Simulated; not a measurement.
SiC: Si interstitial (started 1.90 Å from the nearest host atom), symmetric start

The reference is a 16-atom supercell of SiC in the wurtzite structure (space group P6_3mc, No. 186; a = 3.092 Å, c = 5.074 Å) at its relaxed geometry.

Now apply this change: a neutral Si interstitial (started 1.90 Å from the nearest host atom), symmetric start, atoms relaxed at fixed cell.

Computed with PBE (PAW, no spin-orbit coupling). Settings: 7×7×7 k-points, 0.01 eV Fermi–Dirac smearing.

The pressure goes from zero to 18.6 GPa and the largest displacement of a host atom from its site in the perfect cell comes out as 0.19 Å. The final site of the added atom amounts to 3 C at 1.89 Å and 6 Si at 2.27–2.35 Å.

The magnetic state is the one reached from the starting moments; the real material's order can differ, and small cells can't hold many antiferromagnetic ones. In so small a cell the defect repeats every few ångströms: this is an ordered compound, not a dilute defect. A case with no gap was solved on a k-mesh chosen for an insulator, which is coarse for it. The defect started on the symmetric site and kept its symmetry, so it may sit on a saddle. Starting moments died away, wholly or in part, for Si interstitial (started 1.90 Å from the nearest host atom); another magnetic solution may exist. The defect cell is spin-polarised and ends with 0.0 μB.
